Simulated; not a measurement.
We look at the surface energy of the Ir(111) slab, the mean of its two faces. Reaction: 16 Ir (fcc) → cell A.

A: a slab of Ir (fcc, Fm-3m) cut along (111), 16 atoms, hexagonal cell of 2.74 Å (6.5 Å²), symmetry P-3m1, 33.4 Å thick under 16 Å of vacuum, in-plane vectors held at the crystal's; planes from bottom to top: Ir × 16; all atoms within 0.5 Å of the crystal's sites, so no reconstruction; spin state with PBE: run without spin.

Method: PAW, neutral cells at 0 K with nuclei at rest, on structures from PBE. The program runs with its default PAW set. Other levels take these structures. The lattices are those relaxed with PBE, so at other levels the solids can be strained, which can shift their surface energies either way. A dispersion term (D3(BJ), or D4 for r2SCAN) was computed beside these levels and is taken off wherever the name lacks it. The runs are scalar-relativistic, without spin-orbit coupling.

Measured surface energy, not of this face alone: 3.00 J/m² (average face, approximate extrapolation to 0 K; as tabulated in arXiv:mtrl-th/9602003). It is no value for one ideal face, so it sets the scale and ranks no level.

Question: What do the levels (PBE, LDA, PBEsol, RPBE, r2SCAN) give beside the measured value?

Answer: 
```json
[
 {"Functional": "PBE", "computed (J/m²)": "2.30", "computed less measured": "-0.70"},
 {"Functional": "LDA", "computed (J/m²)": "2.88", "computed less measured": "-0.12"},
 {"Functional": "PBEsol", "computed (J/m²)": "2.71", "computed less measured": "-0.29"},
 {"Functional": "RPBE", "computed (J/m²)": "2.07", "computed less measured": "-0.93"},
 {"Functional": "r2SCAN", "computed (J/m²)": "2.56", "computed less measured": "-0.44"}
]
```

The levels span 0.81 J/m², from RPBE (2.07) to LDA (2.88).
